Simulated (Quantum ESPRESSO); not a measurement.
Output of a Quantum ESPRESSO run (abridged):

```
     file Pb.pz-dn-rrkjus_psl.1.0.0.UPF: wavefunction(s)  6S 5D renormalized
     Message from routine setup:
     using ibrav=0 with symmetry is DISCOURAGED, use correct ibrav instead
     G-vector sticks info
     --------------------
     sticks:   dense  smooth     PW     G-vecs:    dense   smooth      PW
     Sum        1015     673    211                21187    11575    1989

     bravais-lattice index     =            0
     lattice parameter (alat)  =       6.6672  a.u.
     unit-cell volume          =     209.5609 (a.u.)^3
     number of atoms/cell      =            1
     number of atomic types    =            1
     number of electrons       =        14.00
     number of Kohn-Sham states=           11
     kinetic-energy cutoff     =      55.0000  Ry
     charge density cutoff     =     330.0000  Ry
     scf convergence threshold =      1.0E-10
     mixing beta               =       0.7000
     number of iterations used =            8  plain     mixing
     Exchange-correlation= LDA
                           (   1   1   0   0   0   0   0)

     crystal axes: (cart. coord. in units of alat)
               a(1) = (   0.000000   0.707107   0.707107 )
               a(2) = (   0.707107   0.000000   0.707107 )
               a(3) = (   0.707107   0.707107   0.000000 )

     reciprocal axes: (cart. coord. in units 2 pi/alat)
               b(1) = ( -0.707107  0.707107  0.707107 )
               b(2) = (  0.707107 -0.707107  0.707107 )
               b(3) = (  0.707107  0.707107 -0.707107 )

     ./Pb.pz-dn-rrkjus_psl.1.0.0.UPF
     Pseudo is Ultrasoft + core correction, Zval = 14.0
     Using radial grid of 1281 points,  6 beta functions with:
     Q(r) pseudized with 0 coefficients

     atomic species   valence    mass     pseudopotential
     Pb               14.00   207.20000     Pb( 1.00)

     48 Sym. Ops., with inversion, found

   Cartesian axes

     site n.     atom                  positions (alat units)
         1        Pb     tau(   1) = (   0.0000000   0.0000000   0.0000000  )

     number of k points=    56  Marzari-Vanderbilt smearing, width (Ry)=  0.0073
                       cart. coord. in units 2pi/alat
        k(    1) = (   0.0000000   0.0000000   0.0000000), wk =   0.0015026
        k(    2) = (   0.0642824   0.0642824  -0.0642824), wk =   0.0120210
        k(    3) = (   0.1285649   0.1285649  -0.1285649), wk =   0.0120210
   [... 53 lines left out ...]

     Dense  grid:    21187 G-vectors     FFT dimensions: (  40,  40,  40)

     Smooth grid:    11575 G-vectors     FFT dimensions: (  32,  32,  32)

     Initial potential from superposition of free atoms

     starting charge      13.9982, renormalised to      14.0000

     Self-consistent Calculation

     iteration #  1     ecut=    55.00 Ry     beta= 0.70
     Davidson diagonalization with overlap
     ethr =  1.00E-02,  avg # of iterations =  4.3

     Threshold (ethr) on eigenvalues was too large:
     Diagonalizing with lowered threshold

     Davidson diagonalization with overlap
     c_bands:  1 eigenvalues not converged
     ethr =  1.83E-05,  avg # of iterations =  6.9

     total energy              =    -135.31092955 Ry
     estimated scf accuracy    <       0.00257706 Ry

     iteration #  2     ecut=    55.00 Ry     beta= 0.70
     Davidson diagonalization with overlap
     ethr =  1.84E-05,  avg # of iterations =  2.2

     total energy              =    -135.31148663 Ry
     estimated scf accuracy    <       0.00021146 Ry

     iteration #  3     ecut=    55.00 Ry     beta= 0.70
     Davidson diagonalization with overlap
     c_bands:  1 eigenvalues not converged
     ethr =  1.51E-06,  avg # of iterations =  2.9

     total energy              =    -135.31151996 Ry
     estimated scf accuracy    <       0.00000695 Ry

   [... 3 blocks of this kind left out ...]

     iteration #  7     ecut=    55.00 Ry     beta= 0.70
     Davidson diagonalization with overlap
     ethr =  1.76E-11,  avg # of iterations =  2.1

     total energy              =    -135.31152084 Ry
     estimated scf accuracy    <          1.6E-10 Ry

     iteration #  8     ecut=    55.00 Ry     beta= 0.70
     Davidson diagonalization with overlap
     ethr =  1.11E-12,  avg # of iterations =  2.0

     End of self-consistent calculation

          k = 0.0000 0.0000 0.0000 (  1459 PWs)   bands (ev):

    -6.4523  -6.4523  -6.4523  -6.3202  -6.3202  -1.1570  17.6317  17.6317
    17.6317  20.6050  21.5760

          k = 0.0643 0.0643-0.0643 (  1435 PWs)   bands (ev):

    -6.4521  -6.4410  -6.4410  -6.3202  -6.3202  -1.0025  15.9499  17.4423
    17.4423  20.1785  22.3792

   [... 54 blocks of this kind left out ...]

     the Fermi energy is    10.4839 ev

!    total energy              =    -135.31152084 Ry
     estimated scf accuracy    <          4.1E-13 Ry
     smearing contrib. (-TS)   =       0.00004465 Ry
     internal energy E=F+TS    =    -135.31156549 Ry

     The total energy is F=E-TS. E is the sum of the following terms:
     one-electron contribution =     -35.03651607 Ry
     hartree contribution      =      27.19194656 Ry
     xc contribution           =     -32.15982416 Ry
     ewald contribution        =     -95.30717182 Ry

     convergence has been achieved in   8 iterations

     Forces acting on atoms (cartesian axes, Ry/au):

     atom    1 type  1   force =     0.00000000    0.00000000    0.00000000

     Total force =     0.000000     Total SCF correction =     0.000000

          total   stress  (Ry/bohr**3)                   (kbar)     P=      -44.55
  -0.00030284   0.00000000   0.00000000          -44.55        0.00        0.00
   0.00000000  -0.00030284   0.00000000            0.00      -44.55        0.00
   0.00000000   0.00000000  -0.00030284            0.00        0.00      -44.55

   JOB DONE.
```

Problem. Reconstruct the input of this run.

Solution. Other spellings and defaults could give the same log, and not every line can be read from it. The input that was run (DFT, LDA (PZ), plane waves, PSlibrary ultrasoft (LDA) pseudopotentials):

```fortran
&control
    calculation = 'scf'
    prefix = 'run'
    outdir = './out'
    pseudo_dir = './'
    tprnfor = .true.
    tstress = .true.
/
&system
    ibrav = 0
    nat = 1
    ntyp = 1
    ecutwfc = 55
    ecutrho = 330
    occupations = 'smearing'
    smearing = 'cold'
    degauss = 0.0073499
/
&electrons
    conv_thr = 1.0d-10
/
ATOMIC_SPECIES
Pb   207.2000  Pb.pz-dn-rrkjus_psl.1.0.0.UPF
ATOMIC_POSITIONS angstrom
Pb    0.00000000    0.00000000    0.00000000
K_POINTS automatic
11 11 11  0 0 0
CELL_PARAMETERS angstrom
   0.00000000     2.49475500     2.49475500
   2.49475500     0.00000000     2.49475500
   2.49475500     2.49475500     0.00000000
```

The starting cell comes from a database of computed structures (which also holds hypothetical and non-ambient phases and stackings), without a prior relaxation at this level. Spin-orbit coupling is off. With a pressure of about -4 GPa the cell is away from its equilibrium volume at this level.
